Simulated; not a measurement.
Strongest site found for H on several surfaces, against ½ H2(g).

Calculation: PBE (plane waves to 420 eV, PAW).

Counted are starts at which the adsorbate stayed whole and on top. Thin slabs; no dispersion, zero-point or thermal terms; negative values mean binding. A star marks a polymorph or high-symmetry phase that is not the 0 K ground state.

```csv
"surface, area an adsorbate",bonded to,E_ads (eV),shortest bond to the host (Å)
"tetragonal ZrO2* (101) (O on top), 46 Å²",O,0.94,0.97
"graphene basal plane, 47 Å²",C,1.47,1.13
"bcc W (110), 14 Å²",3 W,___,1.91
"hcp Ti (0001), 30 Å²",3 Ti,___,1.97
"bcc W (110), 29 Å²",3 W,___,1.92
"fcc Cu (100), 7 Å²",4 Cu,-0.08,1.87
"monolayer hBN basal plane, 49 Å²",B,___,___
"fcc Ni, ferromagnetic (111), 11 Å²",3 Ni,-0.55,1.68
```

Problem. What belongs in the gaps?

Solution. 
- bcc W (110), 14 Å², E_ads (eV): -0.79
- hcp Ti (0001), 30 Å², E_ads (eV): -1.09
- bcc W (110), 29 Å², E_ads (eV): -0.80
- monolayer hBN basal plane, 49 Å², E_ads (eV): 2.28
- monolayer hBN basal plane, 49 Å², shortest bond to the host (Å): 1.36
